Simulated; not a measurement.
Reference: Be$_{5}$Co (F-43m), PBEsol, DFPT electron-phonon coupling, linearised Boltzmann equation (plane waves, PAW, scalar-relativistic); geometry: relaxed with this functional, without spin-orbit coupling.

```cif
data_Be20Co4
_chemical_formula_sum 'Be20 Co4'
_space_group_name_H-M_alt 'F-43m'
_space_group_IT_number 216
_space_group_name_Hall 'F -4 2 3'
_cell_length_a 5.74548
_cell_length_b 5.74548
_cell_length_c 5.74548
_cell_angle_alpha 90.000
_cell_angle_beta 90.000
_cell_angle_gamma 90.000
loop_
_atom_site_label
_atom_site_type_symbol
_atom_site_symmetry_multiplicity
_atom_site_Wyckoff_symbol
_atom_site_fract_x
_atom_site_fract_y
_atom_site_fract_z
_atom_site_occupancy
Be1 Be 4 d 0.75000 0.75000 0.75000 1
Be2 Be 16 e 0.37433 0.37433 0.37433 1
Co1 Co 4 a 0.00000 0.00000 0.00000 1
```
(The calculation used a cell of 6 atoms; values per cell refer to that cell.)

The resistivity at 300 K is 15.9 μΩ·cm, the mean free path at 300 K comes out as 6.0 nm and the electron-phonon coupling λ is 0.41. The logarithmic mean phonon energy comes out as 44 meV.

Swap Co for Au, keeping the structure type. How do these values move?

Be5Au (F-43m): volume per atom 7.9 to 9.3 Å³; resistivity at 300 K stays about the same (15.9 μΩ·cm to 15.2 μΩ·cm); mean free path at 300 K rises (6.0 nm to 9.3 nm); electron-phonon coupling λ rises (0.41 to 0.49); logarithmic mean phonon energy falls (44 meV to 35 meV).

Moves up to 8 % count as about the same. Metals; harmonic phonons alone scatter; means over directions. The mean free path is weighted by the current that each state carries. Halving the electron mesh moves these values by up to 5 %; q meshes are mostly untested. Spin-orbit coupling is left out.

Formula and space group known from diffraction (Crystallography Open Database), not checked to be the room-temperature form: Be5Au (F-43m). Computed structure with no diffraction record at hand here (it may be known, metastable or hypothetical): Be5Co (F-43m). Treated as nonmagnetic (a ferromagnetic start lost its moment, other orders weren't tried): Be5Co (F-43m). The missing spin-orbit coupling matters most for Be5Au (F-43m).
